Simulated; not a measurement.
A structure of (Pb,Sn)Se alloy cell PbSnSe2 (rock salt start) off equilibrium:

```yaml
crystal:
  lattice:
    - [-6.13480, 6.13505, 6.13485]
    - [6.13500, -6.13507, 6.13507]
    - [6.13460, 6.13487, -6.13487]
  atoms:
    - { symbol: Sn, position: [0.00112, 0.25056, 0.75056] }
    - { symbol: Sn, position: [0.00058, 0.50074, 0.50129] }
    - { symbol: Pb, position: [0.00002, 0.75001, 0.25001] }
    - { symbol: Sn, position: [0.25000, 0.99981, 0.75103] }
    - { symbol: Sn, position: [0.00058, 0.99984, 0.99929] }
    - { symbol: Pb, position: [0.25000, 0.25073, 0.50080] }
    - { symbol: Pb, position: [0.25000, 0.49927, 0.24920] }
    - { symbol: Sn, position: [0.49942, 0.75016, 0.75071] }
    - { symbol: Sn, position: [0.25000, 0.75019, 0.99897] }
    - { symbol: Pb, position: [0.49998, 0.99999, 0.49999] }
    - { symbol: Sn, position: [0.49942, 0.24926, 0.24871] }
    - { symbol: Pb, position: [0.75093, 0.50089, 0.75004] }
    - { symbol: Sn, position: [0.49888, 0.49944, 0.99944] }
    - { symbol: Pb, position: [0.75093, 0.75004, 0.50089] }
    - { symbol: Pb, position: [0.74907, 0.99996, 0.24911] }
    - { symbol: Pb, position: [0.74907, 0.24911, 0.99996] }
    - { symbol: Se, position: [0.49869, 0.74849, 0.24720] }
    - { symbol: Se, position: [0.49722, 0.99861, 0.99861] }
    - { symbol: Se, position: [0.49869, 0.25019, 0.75149] }
    - { symbol: Se, position: [0.74854, 0.49853, 0.25001] }
    - { symbol: Se, position: [0.49998, 0.49999, 0.49999] }
    - { symbol: Se, position: [0.74854, 0.75001, 0.99853] }
    - { symbol: Se, position: [0.75146, 0.99999, 0.75147] }
    - { symbol: Se, position: [0.00002, 0.25001, 0.25001] }
    - { symbol: Se, position: [0.75146, 0.25147, 0.49999] }
    - { symbol: Se, position: [0.00131, 0.49981, 0.99851] }
    - { symbol: Se, position: [0.00278, 0.75139, 0.75139] }
    - { symbol: Se, position: [0.25000, 0.00017, 0.24720] }
    - { symbol: Se, position: [0.00131, 0.00151, 0.50280] }
    - { symbol: Se, position: [0.25000, 0.24863, 0.99867] }
    - { symbol: Se, position: [0.25000, 0.50137, 0.75133] }
    - { symbol: Se, position: [0.25000, 0.74983, 0.50280] }
```

Level of theory: PBE (plane waves to 420 eV, PAW). No spin–orbit coupling. Its k-point mesh 3×3×3, Fermi–Dirac width 0.01 eV.

Problem. What forces act on the atoms (eV/Å, in the order given), and what is the pressure?

Solution. 
```json
[
 {"atom": "Sn1", "Fx": "0.000", "Fy": "-0.013", "Fz": "-0.013"},
 {"atom": "Sn2", "Fx": "-0.026", "Fy": "-0.012", "Fz": "-0.001"},
 {"atom": "Pb3", "Fx": "0.000", "Fy": "-0.002", "Fz": "-0.002"},
 {"atom": "Sn4", "Fx": "-0.012", "Fy": "-0.023", "Fz": "0.023"},
 {"atom": "Sn5", "Fx": "0.026", "Fy": "-0.001", "Fz": "-0.012"},
 {"atom": "Pb6", "Fx": "-0.020", "Fy": "-0.004", "Fz": "0.004"},
 {"atom": "Pb7", "Fx": "0.020", "Fy": "0.004", "Fz": "-0.004"},
 {"atom": "Sn8", "Fx": "-0.026", "Fy": "0.001", "Fz": "0.012"},
 {"atom": "Sn9", "Fx": "0.012", "Fy": "0.023", "Fz": "-0.023"},
 {"atom": "Pb10", "Fx": "0.000", "Fy": "0.002", "Fz": "0.002"},
 {"atom": "Sn11", "Fx": "0.026", "Fy": "0.012", "Fz": "0.001"},
 {"atom": "Pb12", "Fx": "0.000", "Fy": "-0.002", "Fz": "-0.032"},
 {"atom": "Sn13", "Fx": "0.000", "Fy": "0.013", "Fz": "0.013"},
 {"atom": "Pb14", "Fx": "0.000", "Fy": "-0.032", "Fz": "-0.002"},
 {"atom": "Pb15", "Fx": "0.000", "Fy": "0.032", "Fz": "0.002"},
 {"atom": "Pb16", "Fx": "0.000", "Fy": "0.002", "Fz": "0.032"},
 {"atom": "Se17", "Fx": "-0.095", "Fy": "-0.100", "Fz": "0.001"},
 {"atom": "Se18", "Fx": "0.000", "Fy": "-0.106", "Fz": "-0.106"},
 {"atom": "Se19", "Fx": "0.095", "Fy": "0.001", "Fz": "-0.100"},
 {"atom": "Se20", "Fx": "0.000", "Fy": "-0.001", "Fz": "-0.096"},
 {"atom": "Se21", "Fx": "0.000", "Fy": "0.000", "Fz": "0.000"},
 {"atom": "Se22", "Fx": "0.000", "Fy": "-0.096", "Fz": "-0.001"},
 {"atom": "Se23", "Fx": "0.000", "Fy": "0.096", "Fz": "0.001"},
 {"atom": "Se24", "Fx": "0.000", "Fy": "0.000", "Fz": "0.000"},
 {"atom": "Se25", "Fx": "0.000", "Fy": "0.001", "Fz": "0.096"},
 {"atom": "Se26", "Fx": "-0.095", "Fy": "-0.001", "Fz": "0.100"},
 {"atom": "Se27", "Fx": "0.000", "Fy": "0.106", "Fz": "0.106"},
 {"atom": "Se28", "Fx": "-0.102", "Fy": "-0.096", "Fz": "0.096"},
 {"atom": "Se29", "Fx": "0.095", "Fy": "0.100", "Fz": "-0.001"},
 {"atom": "Se30", "Fx": "-0.107", "Fy": "0.000", "Fz": "0.000"},
 {"atom": "Se31", "Fx": "0.107", "Fy": "0.000", "Fz": "0.000"},
 {"atom": "Se32", "Fx": "0.102", "Fy": "0.096", "Fz": "-0.096"}
]
```

Pressure: 0.25 GPa.
